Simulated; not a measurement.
This concerns the formation energy of CdS (wurtzite, P6₃mc) from the elements. Reaction: S (Fddd) + Cd (hcp) → CdS (wurtzite). Negative: the products are lower in energy. The value is per atom of the solid.

CdS (wurtzite, P6₃mc), 4 atoms in the cell. Conventional cell: a = 4.1438 Å, b = 4.1438 Å, c = 6.7482 Å, α = 90.00°, β = 90.00°, γ = 120.00°.

Method: PAW, neutral cells at 0 K with nuclei at rest, on structures from PBE+D3(BJ). The program runs with its PAW set soft_1. Other levels take these structures. The lattices are those relaxed with PBE+D3(BJ), so at other levels the solids can be strained, which adds to the spread. Larger cells are relaxed from a start prepared with the learned potential CHGNet, on a coarser mesh till forces fall under 0.03 eV/Å, which some starts already meet. Space groups of crystals are read within 0.01 Å.

Measured enthalpy at 298 K, from tabulated formation enthalpies: -0.78 eV/atom (as tabulated in Zhang and co-workers, 2018, doi:10.1038/s41524-018-0065-z). It holds thermal and zero-point parts that the computed values lack, which would shift all levels alike, taken here as about 0.04 eV/atom at most.

Problem. Give the error of each level (LDA, PBEsol) against measurement.

Solution. 
```
Method  computed (eV/atom)  computed less measured
------  ------------------  ----------------------
LDA                  -0.64                    0.14
PBEsol               -0.64                    0.14
```

LDA comes closest as the numbers stand, but a common shift within 0.04 eV/atom could hand that to PBEsol. Every level misses by several times the thermal parts, so another phase or electronic state, or a fault of the measured row, is possible.
